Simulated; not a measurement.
Al vacancy + 1 H in wurtzite AlN: one set of geometries, relaxed with PBE, evaluated (PAW, plane waves to 420 eV, 500 eV under r2SCAN) with PBE, r2SCAN.

Cell and caveats: 96-site cell; 2×2×2 shifted k-points; start: the Al site; 1 H on the vacancy's neighbours; charged states image-corrected; corrections pass 1 eV, so highly charged states may be off by several tenths; relaxed from one start, so a lower configuration may exist; the neutral cell has local moments that cancel to zero in total (a broken-symmetry singlet), and charge +1 has 1 μB in total, with no higher-spin state compared for either; flagged in the runs: a host whose relaxation on this sampling wasn't shown to rest, a strain field that reaches the edge of the cell.

```tsv
quantity	PBE	r2SCAN
host gap (eV)	4.03	___
ε(+1/0) above the VBM (eV)	0.13	___
ε(0/−1) above the VBM (eV)	0.90	___
ε(−1/−2) above the VBM (eV)	1.80	___
largest moment on one atom at charge +1 (μB)	0.50	___
neutral formation energy against fcc Al, H2 molecule in a box (eV)	6.76	___
largest moment on one atom at charge 0 (μB)	0.49	___
largest moment on one atom at charge −1 (μB)	0.21	___
```

Problem. Given the lower rungs, what does r2SCAN give?

Solution. 
- host gap (eV), r2SCAN: 4.67
- ε(+1/0) above the VBM (eV), r2SCAN: 0.54
- ε(0/−1) above the VBM (eV), r2SCAN: 1.23
- ε(−1/−2) above the VBM (eV), r2SCAN: 1.97
- largest moment on one atom at charge +1 (μB), r2SCAN: 0.57
- neutral formation energy against fcc Al, H2 molecule in a box (eV), r2SCAN: 7.17
- largest moment on one atom at charge 0 (μB), r2SCAN: 0.56
- largest moment on one atom at charge −1 (μB), r2SCAN: 0.24

The program is a code for electronic structure.
